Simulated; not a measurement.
## Defect calculation: F on the O site in an ordered model of crystalline InGaZnO4 (ordered Ga and Zn layers)

The numbers are results of PBE, PAW (plane waves to 420 eV), not measurements. Cell: 189 sites, 3×3×1 repeats of a cell of 21 atoms; final energies on a 2×2×1 Γ-centred mesh. Site at the start: the O(1) site. Charged cells carry a point-charge image correction with potential alignment at far atoms. Dielectric constants: PBE linear response of the host. Host gap at this level: 1.11 eV. These values are not converged in cell size to better than tenths of an eV. Levels are measured in PBE's own, too narrow, gap. Spin–orbit coupling is left out. Each state is the lowest found from its start.

Charges with a result: +1, 0, −1. Others weren't obtained, and one of them could lie lower, also by skipping a charge.

| charge | moment (μB) | point group | largest move off a lattice site (Å) | image correction with alignment (eV) |
|---|---|---|---|---|
| +1 | not spin-polarised | C3v | 0.15 | 0.09 |
| 0* | quenched | C3v | 0.15 | – |
| −1* | not spin-polarised | – | 0.15 | – |

* At this level the carrier isn't localised at the defect: at charge 0 electrons occupy the conduction band; at charge −1 electrons occupy the conduction band. Such a state is shallow or no state of the defect, and this cell gives it no level.

Point groups are those of the whole cell at tolerances of 0.03 and 0.1 Å ("near" where only the looser one holds); none is given for unsettled states.

Starting moments that weren't kept: charge 0 began with 1 μB and ended with 0.0.

Flagged in the runs: a doubtful potential alignment, a host whose relaxation on this sampling wasn't shown to rest.

All states together cost about 5 core-hours (a rough figure).
